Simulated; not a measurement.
**Σ29 (001) twist, annealed from start 1, in Si (diamond structure)**

Prepared with modified Tersoff potential of Kumagai et al. (Si.tersoff.mod) (LAMMPS): 40 ps at 1250 K, cooling over 40 ps and minimisation with the cell free along the normal, at the potential's lattice parameter; then scaled to the PBE one. Geometry as solved with PBE, support functions at accuracy medium on the grid of 420 eV (unnamed code).

Geometry partly relaxed: the largest remaining force component is 0.383 eV/Å.

```xyz
583
Lattice="20.83 0.00 0.00 0.00 20.83 0.00 0.00 0.00 28.78" Properties=species:S:1:pos:R:3 pbc="T T T"
Si    14.90     1.32     1.26
Si    17.17     2.14     1.23
Si     1.13     4.35     1.13
Si    18.39     0.66     2.60
Si    20.31     1.51     3.69
Si    20.30     0.27    28.44
Si     6.69     1.76    29.20
Si     8.82     2.91     0.62
Si    13.14     4.65    29.41
Si    14.79     6.14    28.49
Si    20.21     7.68     1.24
Si     6.41     0.19     2.32
Si     8.25     0.76     3.66
Si     9.95     1.37     2.07
Si    11.72     2.17     3.49
Si    13.65     3.01     2.31
Si    15.30     3.65     3.86
Si    17.09     4.20     2.44
Si    18.91     5.01     3.76
Si    20.78     5.83     2.54
Si     1.66     6.49     3.98
Si     3.27     5.57    29.87
Si     8.30     6.88    29.48
Si    12.11     8.83    27.54
Si    15.57     9.75     1.12
Si    17.95    12.75     2.43
Si     1.10    12.60     1.19
Si     1.28     2.25     2.26
Si     3.06     2.86     3.70
Si     4.53     3.98     2.24
Si     6.59     4.43     3.46
Si     8.46     4.85     2.03
Si    10.20     5.66     3.49
Si    11.94     6.36     1.99
Si    13.72     7.15     3.57
Si    15.73     7.91     2.59
Si    17.47     8.59     3.98
Si    19.15     9.32     2.51
Si     0.06    10.04     3.96
Si     2.91     9.22     1.46
Si     4.60    10.81     0.77
Si     9.92    11.93     0.99
Si    11.83    12.64    28.60
Si    16.66    15.40    29.00
Si    20.39    16.04     1.50
Si     3.40     7.33     2.65
Si     5.41     7.94     3.64
Si     7.16     8.53     2.03
Si     8.80     9.35     3.59
Si    10.58     9.98     2.17
Si    12.42    10.69     3.57
Si    14.38    11.36     2.39
Si    16.06    12.24     3.79
Si    18.63    14.47     0.96
Si    19.65    13.49     3.91
Si     5.76    14.35     0.81
Si     8.14    15.49     1.09
Si    12.18    16.57     0.62
Si    15.52    18.53     1.11
Si    19.04    19.79     1.13
Si     1.76    10.88     2.64
Si     3.69    11.70     3.81
Si     5.38    12.47     2.32
Si     7.33    12.88     3.67
Si     9.13    13.69     2.34
Si    11.02    14.37     3.62
Si    12.91    14.98     2.24
Si    14.53    15.83     3.72
Si    16.23    16.61     2.27
Si    18.04    17.21     3.77
Si    19.85    18.04     2.53
Si     0.92    18.70     3.80
Si     2.97    18.73     2.59
Si     7.03    19.09     1.16
Si    10.74    20.24     0.79
Si     0.64    14.36     2.70
Si     2.40    15.21     3.93
Si     3.81    16.45     2.48
Si     5.84    16.52     3.77
Si     7.63    17.29     2.50
Si     9.57    17.95     3.69
Si    11.38    18.48     2.23
Si    13.04    19.37     3.71
Si    14.92    20.21     2.57
Si    16.68    -0.05     4.00
Si     1.72     0.79    29.19
Si     4.61    20.11     3.68
Si    12.36     0.41     5.00
Si    14.14     1.11     6.46
Si    15.98     1.83     5.21
Si    17.80     2.57     6.51
Si    19.63     3.25     5.15
Si     0.58     3.96     6.54
Si    18.51     0.78     7.88
Si    20.31     1.50     9.27
Si     0.24    20.56     5.09
Si     2.04     0.43     6.47
Si     3.83     1.07     5.03
Si     5.67     1.82     6.33
Si     7.41     2.63     4.89
Si     9.18     3.30     6.35
Si    10.99     3.94     4.94
Si    12.72     4.72     6.39
Si    14.53     5.48     5.09
Si    16.32     6.15     6.54
Si    18.19     6.76     5.23
Si    19.95     7.51     6.62
Si     6.41     0.04     7.76
Si     8.16     0.70     9.22
Si     9.88     1.50     7.78
Si    11.68     2.27     9.12
Si    13.47     2.95     7.79
Si    15.22     3.66     9.24
Si    17.06     4.34     7.89
Si    18.88     5.03     9.26
Si    20.71     5.73     7.94
Si     1.70     6.52     9.24
Si     2.39     4.61     5.17
Si     4.23     5.42     6.42
Si     6.04     6.14     5.04
Si     7.82     6.85     6.43
Si     9.53     7.51     4.92
Si    11.28     8.28     6.38
Si    13.08     8.95     5.01
Si    14.86     9.71     6.43
Si    16.75    10.47     5.21
Si    18.48    11.16     6.64
Si    20.32    11.82     5.36
Si     1.31    12.61     6.59
Si     1.30     2.18     7.89
Si     3.15     2.95     9.17
Si     4.95     3.60     7.74
Si     6.76     4.28     9.09
Si     8.56     5.09     7.80
Si    10.29     5.88     9.25
Si    12.02     6.52     7.78
Si    13.77     7.26     9.21
Si    15.60     7.98     7.87
Si    17.40     8.71     9.23
Si    19.24     9.35     7.93
Si     0.27    10.07     9.22
Si     0.88     8.27     5.27
Si     2.79     9.02     6.43
Si     4.57     9.77     4.99
Si     6.32    10.43     6.46
Si     8.09    11.11     5.04
Si     9.89    11.86     6.41
Si    11.68    12.52     4.97
Si    13.42    13.27     6.42
Si    15.25    14.03     5.10
Si    17.03    14.73     6.48
Si    18.83    15.40     5.10
Si    20.59    16.18     6.51
Si     3.48     7.20     7.81
Si     5.27     7.88     9.20
Si     7.07     8.63     7.84
Si     8.85     9.37     9.28
Si    10.58    10.07     7.80
Si    12.34    10.80     9.22
Si    14.13    11.49     7.82
Si    15.90    12.24     9.22
Si    17.73    12.98     7.91
Si    19.58    13.73     9.18
Si     3.10    13.40     5.28
Si     4.94    14.04     6.59
Si     6.63    14.70     5.08
Si     8.48    15.42     6.43
Si    10.29    16.15     5.06
Si    12.03    16.91     6.47
Si    13.81    17.63     5.09
Si    15.54    18.33     6.54
Si    17.39    18.96     5.25
Si    19.25    19.82     6.47
Si     2.08    10.78     7.85
Si     3.82    11.50     9.22
Si     5.65    12.21     7.90
Si     7.44    12.89     9.30
Si     9.18    13.64     7.85
Si    10.94    14.41     9.27
Si    12.69    15.07     7.81
Si    14.47    15.79     9.18
Si    16.26    16.52     7.83
Si    18.04    17.33     9.11
Si    19.92    18.02     7.83
Si     0.93    18.74     9.12
Si     1.57    16.95     5.25
Si     3.45    17.65     6.51
Si     5.28    18.35     5.15
Si     7.11    19.02     6.47
Si     8.86    19.77     5.05
Si    10.61    20.53     6.44
Si     0.56    14.42     7.88
Si     2.38    15.11     9.25
Si     4.19    15.86     7.90
Si     6.04    16.53     9.24
Si     7.82    17.23     7.84
Si     9.59    17.97     9.25
Si    11.34    18.74     7.83
Si    13.08    19.50     9.24
Si    14.86    20.18     7.86
Si    16.66     0.10     9.22
Si     2.77    19.46     7.83
Si     4.64    20.15     9.14
Si    12.37     0.55    10.56
Si    14.08     1.25    12.06
Si    15.91     1.87    10.64
Si    17.71     2.59    11.99
Si    19.61     3.29    10.71
Si     0.66     4.10    12.03
Si    18.45     0.65    13.13
Si    20.38     1.37    14.21
Si     0.20    20.48    10.54
Si     2.08     0.40    11.77
Si     3.89     1.12    10.45
Si     5.65     1.82    11.86
Si     7.46     2.54    10.52
Si     9.30     3.29    11.80
Si    11.08     4.08    10.52
Si    12.79     4.81    12.01
Si    14.55     5.51    10.60
Si    16.40     6.27    11.89
Si    18.15     6.89    10.49
Si    19.86     7.65    11.89
Si     6.50     0.08    13.22
Si     7.96     1.50    14.46
Si    10.02     1.69    13.37
Si    11.47     2.91    14.89
Si    13.44     3.11    13.52
Si    15.13     4.34    14.71
Si    16.99     4.47    13.27
Si    18.79     5.14    14.60
Si    20.61     5.95    13.34
Si     3.13     7.38    15.26
Si     2.45     4.75    10.60
Si     4.30     5.39    11.94
Si     6.05     6.03    10.48
Si     7.75     6.78    11.95
Si     9.59     7.63    10.74
Si    11.34     8.36    12.29
Si    13.00     9.02    10.63
Si    14.84     9.72    11.89
Si    16.69    10.50    10.62
Si    18.59    11.32    11.84
Si    20.36    11.93    10.47
Si     1.19    12.63    11.98
Si     1.48     2.18    13.19
Si     3.29     2.67    14.70
Si     4.97     3.57    13.31
Si     7.04     3.71    14.43
Si     8.61     4.99    13.24
Si    10.42     5.31    14.78
Si    12.16     6.50    13.60
Si    14.31     6.66    14.79
Si    15.65     8.03    13.32
Si    19.13     9.51    13.21
Si     0.09     9.80    14.69
Si     0.79     7.35    15.02
Si     0.96     8.30    10.65
Si     2.78     9.03    12.00
Si     4.53     9.71    10.56
Si     6.28    10.31    12.02
Si     8.15    11.11    10.76
Si     9.99    11.88    12.13
Si    11.67    12.59    10.63
Si    13.40    13.33    12.08
Si    15.15    14.02    10.59
Si    17.03    14.81    11.76
Si    18.81    15.57    10.43
Si    20.59    16.35    11.75
Si     4.16     7.42    13.17
Si     7.47     8.34    15.47
Si     6.46     8.26    13.27
Si     8.82     6.36    16.42
Si    10.75    10.26    13.72
Si    13.24     9.42    17.01
Si    14.26    11.47    13.35
Si    13.52    12.73    16.39
Si    17.85    13.13    13.19
Si    19.22    14.63    14.44
Si     3.05    13.26    10.62
Si     4.87    13.90    11.98
Si     6.67    14.70    10.63
Si     8.42    15.40    12.07
Si    10.24    16.21    10.71
Si    12.06    17.03    12.04
Si    13.77    17.62    10.51
Si    15.50    18.42    11.87
Si    17.34    19.09    10.53
Si    19.20    19.70    11.86
Si     1.87    10.81    13.37
Si     3.66    11.53    14.72
Si     5.61    12.08    13.43
Si     7.64    12.32    14.76
Si     9.20    13.65    13.51
Si    10.77    14.93    14.81
Si    12.70    15.22    13.40
Si    14.71    15.74    14.53
Si    16.34    16.60    13.10
Si    15.19    19.94    15.23
Si    19.95    18.01    13.36
Si    20.95    20.52    15.73
Si     1.66    16.99    10.49
Si     3.54    17.68    11.74
Si     5.42    18.39    10.55
Si     7.20    18.96    12.09
Si     8.93    19.76    10.67
Si    10.69    20.64    12.04
Si     0.38    14.59    13.12
Si     1.93    16.02    14.15
Si     4.01    15.80    13.08
Si     5.63    16.23    14.64
Si     7.71    17.04    13.61
Si     9.49    16.98    15.32
Si    11.91    19.08    13.36
Si    12.09     1.58    16.92
Si    14.18    19.98    13.14
Si    17.41    20.71    15.11
Si     2.86    19.47    13.10
Si     4.73    20.06    14.43
Si     8.93    10.27    15.35
Si    19.37     3.03    15.45
Si    11.75    14.18    16.84
Si    12.31    16.08    18.13
Si     0.83     0.94    17.70
Si     3.52     5.89    17.10
Si     3.56     9.55    16.03
Si     5.06    14.65    16.43
Si     6.27    17.77    17.64
Si     8.29     1.65    16.78
Si     5.59     4.90    17.96
Si     5.65     7.20    18.71
Si     5.68     8.94    17.00
Si     6.19    11.02    17.99
Si     6.74    13.02    16.81
Si     7.87    14.39    18.29
Si     8.43    16.55    17.45
Si    10.06    19.31    19.33
Si    10.23    20.83    17.27
Si    16.89     5.53    18.06
Si    18.35     6.56    16.47
Si     1.61    15.04    16.21
Si     1.24    18.47    14.50
Si     4.30     0.90    15.98
Si     9.40     7.61    18.56
Si     0.22     3.19    16.97
Si    20.57     4.84    18.52
Si    20.66     6.76    17.10
Si     1.02     8.29    18.46
Si     1.63    10.23    17.35
Si     2.62    12.10    18.33
Si     3.14    13.27    16.31
Si     4.76    16.04    18.36
Si     4.95    18.14    15.74
Si     6.20    19.82    18.75
Si     6.13     1.09    17.54
Si    11.39     9.00    18.60
Si    17.11     9.58    14.45
Si    16.28    11.96    14.46
Si    18.16    16.84    14.59
Si    20.09    17.28    17.46
Si    17.09     8.51    16.49
Si    18.37     9.82    18.00
Si    20.18    10.97    16.77
Si    19.82    13.18    18.00
Si    20.13    14.96    16.57
Si     1.59    16.91    17.65
Si     2.70    18.49    16.43
Si     2.91    -0.22    17.53
Si     2.33     4.02    16.36
Si     2.75     2.77    18.28
Si    12.71    10.85    15.06
Si    14.81    17.69    15.88
Si    17.62     1.85    16.48
Si    14.84     7.70    16.92
Si    14.34    11.22    18.11
Si    15.48    13.84    15.84
Si    16.22    15.02    17.88
Si    16.89    17.13    16.83
Si    17.46    19.02    18.40
Si    19.03    19.32    16.37
Si    18.09     0.74    18.53
Si    11.01    18.90    15.65
Si     7.54     4.24    16.69
Si     9.83    10.55    17.62
Si    10.93    12.59    18.35
Si    12.83    18.06    17.06
Si    13.45    19.68    18.69
Si    14.08     0.35    16.96
Si    14.63     2.25    18.19
Si    15.97     3.62    16.85
Si     8.05    10.36    19.21
Si     8.70    11.74    21.01
Si     9.44    13.58    19.78
Si    10.11    15.52    20.91
Si    10.25    16.95    19.00
Si    17.69     3.49    21.13
Si    11.95    14.72    22.17
Si    12.58    16.48    23.59
Si    20.27     0.68    19.55
Si     0.43     2.28    21.02
Si     1.47     4.03    19.82
Si     2.39     5.88    20.90
Si     3.14     7.36    19.22
Si     3.85     9.35    20.57
Si     4.50    11.40    19.53
Si     5.25    13.17    20.95
Si     6.23    15.05    19.82
Si     6.86    17.03    21.03
Si     7.84    19.23    20.32
Si     7.92    -0.13    22.16
Si     4.19     5.19    22.18
Si     5.12     6.99    23.38
Si     5.82     8.69    21.86
Si     6.24    10.43    23.44
Si     6.97    12.42    22.38
Si     7.78    14.28    23.64
Si     8.53    16.22    22.46
Si     9.31    18.13    23.62
Si    10.02    20.54    23.19
Si    16.86     6.32    23.40
Si    18.55     5.18    19.69
Si    19.28     7.19    20.85
Si    19.97     9.05    19.60
Si     0.02    10.94    20.80
Si     0.76    12.85    19.52
Si     1.55    14.67    20.83
Si     2.68    16.43    19.59
Si     3.06    18.37    20.87
Si     4.02    20.10    19.56
Si     4.44     1.19    20.86
Si     5.00     2.65    19.00
Si    12.03    10.05    20.82
Si    19.57     2.92    22.53
Si    20.61     4.82    23.55
Si     0.40     6.57    22.07
Si     1.27     8.40    23.29
Si     2.00    10.14    21.91
Si     2.63    11.93    23.35
Si     3.34    13.85    22.13
Si     4.12    15.73    23.34
Si     4.91    17.67    22.19
Si     5.66    19.38    23.64
Si     5.90     0.86    22.75
Si    13.34     7.76    23.73
Si    14.97     6.64    19.06
Si    15.73     8.62    20.41
Si    16.44    10.66    19.24
Si    17.14    12.36    20.74
Si    17.92    14.06    19.29
Si    18.61    15.92    20.74
Si    19.15    17.88    19.56
Si    19.98    19.64    20.96
Si    17.45     8.11    22.00
Si    18.24     9.88    23.44
Si    18.99    11.70    22.10
Si    19.74    13.50    23.47
Si    20.47    15.37    22.13
Si     0.37    17.21    23.46
Si     1.13    19.03    22.16
Si     1.99    20.75    23.55
Si     2.48     1.66    22.05
Si     3.56     3.28    23.36
Si    12.78    11.98    19.68
Si    13.68    13.83    20.84
Si    14.33    15.59    19.39
Si    15.03    17.31    20.95
Si    15.51    19.26    19.77
Si    15.94     0.15    21.42
Si    16.44     1.81    19.87
Si    13.98     9.31    22.01
Si    14.65    11.17    23.48
Si    15.43    13.07    22.24
Si    16.21    14.86    23.62
Si    16.91    16.65    22.27
Si    17.54    18.49    23.77
Si    18.13    20.38    22.49
Si    19.07     1.19    24.09
Si    11.67     1.01    21.73
Si    11.99    19.81    20.61
Si     7.43     8.18    19.96
Si    10.43    10.93    22.41
Si    11.29    12.88    23.53
Si    13.19    18.28    22.17
Si    13.65    19.79    24.02
Si    13.97     0.89    22.71
Si    14.77     2.87    23.78
Si    15.97     4.34    22.48
Si     7.58     9.10    24.90
Si     9.61    11.50    26.14
Si     9.59    13.60    25.02
Si    10.22    15.55    26.37
Si    10.99    17.41    25.08
Si    17.35     4.16    26.10
Si    12.00    14.76    27.64
Si    13.77    18.04    28.37
Si     0.37     0.69    25.11
Si     1.27     2.68    26.31
Si     1.86     4.23    24.67
Si     2.87     5.93    25.96
Si     3.21     7.77    24.56
Si     3.77     9.48    26.07
Si     4.44    11.28    24.74
Si     5.21    13.15    26.01
Si     5.86    14.99    24.75
Si     6.58    16.68    26.19
Si     7.44    18.55    25.00
Si     8.34    20.14    26.46
Si     4.50     5.35    27.78
Si     6.55     6.63    27.55
Si     6.00     8.86    26.80
Si     6.64     9.89    28.86
Si     8.29    11.46    28.13
Si     6.84    13.27    27.73
Si     8.04    15.33    27.43
Si     9.84    16.85    28.67
Si     8.94    19.10    28.51
Si    16.52     6.15     1.28
Si    18.69     5.61    24.75
Si    19.79     7.39    25.94
Si    20.24     9.16    24.53
Si    -0.02    10.85    26.06
Si     0.76    12.60    24.65
Si     1.64    14.43    25.80
Si     2.24    16.34    24.59
Si     3.06    17.99    26.00
Si     3.75    19.96    24.91
Si     4.60     0.99    26.07
Si     5.50     2.50    24.47
Si    11.81     8.65    25.21
Si     0.28     4.39    27.70
Si     0.94     6.58    27.11
Si     1.30     8.29    28.74
Si     1.82    10.14    27.34
Si     2.82    11.98    28.49
Si     3.39    13.86    27.28
Si     3.70    15.72    28.91
Si     4.73    17.30    27.45
Si     5.18    19.32    28.50
Si     6.38     0.24    27.40
Si    10.72     8.03     0.69
Si    15.26     7.04    24.91
Si    16.01     8.77    26.30
Si    16.46    10.66    24.93
Si    17.14    12.41    26.47
Si    18.01    14.18    25.01
Si    18.91    16.03    26.23
Si    19.55    17.97    25.03
Si    20.62    19.70    26.51
Si    18.43     6.67    28.86
Si    18.13     8.37    27.27
Si    18.86    11.18    27.60
Si    20.07    13.05    28.53
Si    20.76    14.94    27.25
Si     1.20    16.35    28.62
Si     1.50    18.47    27.64
Si     2.89    19.61    29.22
Si     3.08     1.95    27.63
Si     4.79     3.15    28.82
Si    13.03    12.12    24.98
Si    13.77    14.04    26.25
Si    14.44    15.77    24.87
Si    15.11    17.39    26.45
Si    15.65    19.23    25.11
Si    16.20     0.04    26.76
Si    17.69     1.79    26.02
Si    14.46     8.54    28.10
Si    17.90    10.73     1.07
Si    15.43    13.60    27.92
Si    13.83    13.10     0.96
Si    17.20    17.07    27.48
Si    17.23    19.27    28.41
Si    18.70     2.06    28.20
Si    18.83     4.45    27.93
Si    11.80    19.65    25.67
Si    10.14     0.53    25.40
Si     6.77     6.91    25.17
Si     9.83     9.78    24.49
Si    11.84    11.12    26.83
Si    14.20     0.92    27.84
Si    12.55    20.03    27.90
Si    13.35     4.09    25.24
Si    13.40     3.17    27.35
Si    15.20     5.17    26.36
```
